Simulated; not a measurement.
## Worked sum: formation energy of NaScB4 (P6/mmm) from the elements

Subject: the formation energy of NaScB4 (P6/mmm) from the elements. Reaction: 4 B (R-3m) + Sc (hcp) + Na (bcc) → NaScB4 (P6/mmm). Negative: the products are lower in energy. The value is per atom of the solid.

NaScB4 (P6/mmm), 6 atoms in the cell; this is a structure built by hand that this text hasn't matched to a measured one. Conventional cell: a = b = 3.113 Å, c = 7.790 Å, α = β = 90.00°, γ = 120.00°.

Setting: static, neutral cells (PAW) whose structures rest at the PBE level. The program runs with its default PAW set. Other levels take these structures, unless marked own geometry. A dispersion term (D3(BJ), or D4 for r2SCAN) was computed beside these levels and is taken off wherever the name lacks it.

Total energies of the cells in eV, at zero smearing width. They compare only within one column; the weights balance every element.

| cell | atoms | weight | PBE | r2SCAN (own geometry) |
|---|---|---|---|---|
| NaScB4 (P6/mmm) | 6 | +3 | -4247.35672 | -4257.26367 |
| B (R-3m) | 12 | −1 | -1870.97243 | -1878.64800 |
| Sc (hcp) | 2 | −3/2 | -4271.62071 | -4281.14516 |
| Na (bcc) | 1 | −3 | -1486.41625 | -1488.61476 |

PBE: 3 × (-4247.35672) − (-1870.97243) − 3/2 × (-4271.62071) − 3 × (-1486.41625) = -4.418 eV; dividing by 18 atoms gives -0.25 eV/atom.

r2SCAN (own geometry): 3 × (-4257.26367) − (-1878.64800) − 3/2 × (-4281.14516) − 3 × (-1488.61476) = -5.581 eV; dividing by 18 atoms gives -0.31 eV/atom.

What follows from the PBE value: A formula unit of NaScB4 has 6 atoms, so it forms with -0.2454 × 6 = -1.472 eV, or -142.0 kJ/mol at 96.485 kJ/mol per eV.
